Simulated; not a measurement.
Input and output of a self-consistent single point for Fe3Ge (I4mm, 4 atoms in the cell) (unnamed code).

Level of theory: PBEsol, default PAW files made with PBE (plane waves; the unnamed code).

```yaml
crystal:
  lattice:
    - [0.00000, 2.86696, 2.86696]
    - [2.86696, 0.00000, 2.86696]
    - [2.86696, 2.86696, 0.00000]
  atoms:
    - { symbol: Fe, position: [0.50872, 0.50872, 0.49128], spin: 4.0 }
    - { symbol: Fe, position: [0.25000, 0.25000, 0.25000], spin: 4.0 }
    - { symbol: Fe, position: [0.75000, 0.75000, 0.75000], spin: 4.0 }
    - { symbol: Ge, position: [0.00000, 0.00000, 0.00000] }
```
(The spins are starting values, not results.)

Reference input (self-consistent single point, DFT, PBEsol, plane waves, default PAW files made with PBE): basis.ecutwfc = 30.9 Ry; kpoints.mp_grid.grid = 8 8 8; hamiltonian.xc = pbesol; hamiltonian.pseudopotentials = {kind: paw} (the program's default PAW files); magnetization.spin_polarized = true; scf.occupations.method = gaussian; scf.occupations.width = 0.0073 Ry. This run's input differs from it in these lines:

Unnamed-code input:
```diff
@@ -13,3 +13,3 @@
 kpoints:
-  mp_grid: { grid: [8, 8, 8] }
+  mp_grid: { grid: [11, 11, 11] }
 hamiltonian:
```

The program printed (abridged):

```
SCF iter   1: F=—  HF=-17600.473047 eV  |F-HF|=—  |Δ(HF+E_count)|=         —  Δρ=1.93e-1 (↑1.93e-1 ↓1.11e-1)  dr2=3.10e0  dr2_m=9.60e0  M=6.506 μB ∫|m|=6.772 μB  β_m=0.30  ethr=3.10e-3  ⟨swp⟩=6.4  Hψ=39491  notcnv=0  defer=46
Mixer restart at iter 1: flushing history
all-band conjugate gradients solve this SCF's bands
preconditioner: auto → Kerker (q_TF=auto, 2.856 Å⁻¹)
   [... lines left out ...]
SCF iter  13: F=—  HF=-17600.587709 eV  |F-HF|=—  |Δ(HF+E_count)|=   1.19e-7  Δρ=8.69e-6 (↑2.88e-6 ↓8.69e-6)  dr2=5.22e-8  dr2_m=4.69e-9  M=5.481 μB ∫|m|=5.874 μB  β_m=0.91  ethr=7.32e-10  ⟨swp⟩=1.6  Hψ=12390  notcnv=0  defer=1224
SCF iter  14: F=-17600.587709 eV  HF=-17600.587709 eV  |F-HF|=5.43e-8  |Δ(HF+E_count)|=   2.34e-8  Δρ=6.98e-6 (↑3.88e-6 ↓6.98e-6)  dr2=6.03e-8  dr2_m=1.63e-9  M=5.481 μB ∫|m|=5.874 μB  ethr=8.42e-11  ⟨swp⟩=6.9  Hψ=46313  notcnv=0
SCF 1 converged in 14 iterations: F = -17600.587709 eV  dr2 = 6.03e-8
Magnetization: 5.4810 μB (33.7405 up, 28.2595 down)
Absolute magnetization: 5.8744 μB (∫|ρ↑−ρ↓|, with the PAW one-centre terms)
Spin contamination: 0.0847 ħ² per cell (⟨S²⟩ above its minimum at these occupations)
Per-site moments (μB) at R_I (Å): [(2.5591640213324034, 1.0124113922338238), (1.5264761360314378, 1.012411392233824), (1.5264761360314396, 1.0124113922338238), (-0.05109113539800936, 1.0241791145779986)]
Free energy (F): -17600.587709 eV
Internal energy: -17600.569418 eV  (E = F + TS)
E sigma→0 (E₀):  -17600.578563 eV
Entropy (-TS):   -0.018291 eV (-4.573 meV/atom)
Fermi energy:    18.234620 eV
--- Forces (eV/Å), atoms counted from 1 ---
  atom   1  Fe    -0.00000000     0.00000000    -0.33500101
  atom   2  Fe     0.00000000     0.00000000     0.13649672
   [... lines left out ...]
  atom   4  Ge    -0.00000000     0.00000000     0.06199266
--- Stress (GPa, compression-positive) ---
       -9.929473       0.000000      -0.000000
        0.000000      -9.929473       0.000000
       -0.000000       0.000000      -9.964644
  P = ⅓ Tr σ = -9.9412 GPa (-99.412 kbar)
  The stress holds the Pulay correction. Without it, at fixed plane waves, as pw.x and ABINIT print it: P = -10.0244 GPa
```

The run converged in 14 iterations. Against the reference run the free energy falls by 1.2 meV/atom, the pressure goes from -10.16 to -9.94 GPa, the largest force moves little (0.332 to 0.335 eV/Å) and the size of the net moment moves little (1.35 to 1.37 μB/atom).

The starting cell comes from a database of computed structures (which also holds hypothetical and non-ambient phases and stackings), without a prior relaxation at this level. Its lattice was rescaled by up to half a per cent. One Fe atom was moved a little off its site on purpose, which lowers the symmetry from cubic Fm-3m to I4mm. The magnetic order is the one reached from the typed start; others were not searched systematically. With a pressure of about -10 GPa the cell is away from its equilibrium volume at this level. The unnamed code's pressure includes its estimate of the finite-basis (Pulay) stress.

Cost on one core of a shared machine: roughly 80 s.
